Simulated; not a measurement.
## One structure in several materials: (110) film, 6 layers, bare, biaxial strain -1.5 %

All values below come from PBE (plane waves to 420 eV, PAW).

Model cells with vacuum, each cut from its own PBE crystal and relaxed in the symmetry of the start; in-plane lattice held, smallest surface cell. Spin was allowed only where a name says so.

No spin-orbit coupling.

| material | gap (eV) |
|---|---|
| PbSe (rock salt) | ___ |
| NaF (rock salt) | 4.87 |
| LiF (rock salt) | ___ |
| LiCl (rock salt) | 5.16 |
| KCl (rock salt) | 4.35 |
| SrO (rock salt) | 1.79 |
| CaO (rock salt) | 2.19 |
| NaCl (rock salt) | 4.30 |
| MgO (rock salt) | 2.02 |

### Question
What belongs in the gaps?

### Answer

- PbSe (rock salt), gap (eV): 0.97
- LiF (rock salt), gap (eV): 6.12
